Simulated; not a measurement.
# Sn under a change: tensor shear ε_xy = +1.43 %

The reference is Sn in the diamond structure (space group Fd-3m, No. 227; a = 6.656 Å; relaxed with 0.1 eV smearing). Axes: x, y, z lie along the cube axes.

The change: tensor shear ε_xy = +1.43 % (engineering shear γ = 0.0286); the atoms relax in the strained cell.

Calculations: PBE (plane waves to 420 eV, PAW, without spin-orbit coupling). k-mesh 15×15×15 (Γ-centred); smearing 0.1 eV (Fermi–Dirac).

The space group goes from Fd-3m (No. 227) to Imma (No. 74) and the shortest interatomic distance falls by 0.009 Å (2.882 Å → 2.873 Å). The energy goes up by 2.4 meV/atom and the pressure (mean of the normal stresses, compression positive) stays 0.0 GPa. The band gap is still zero and the largest internal atomic displacement comes out as 0.015 Å. The stress (xx, yy, zz, yz, xz, xy; compression positive) comes out as (0.0, 0.0, 0.0, 0.0, 0.0, -0.7) GPa.

Cost of the whole job for the changed cell (relaxation, final SCF and bands): about 2.5 core-minutes (a rough figure).

Whether these cells are dynamically stable was not tested.

The program is an electronic-structure code.
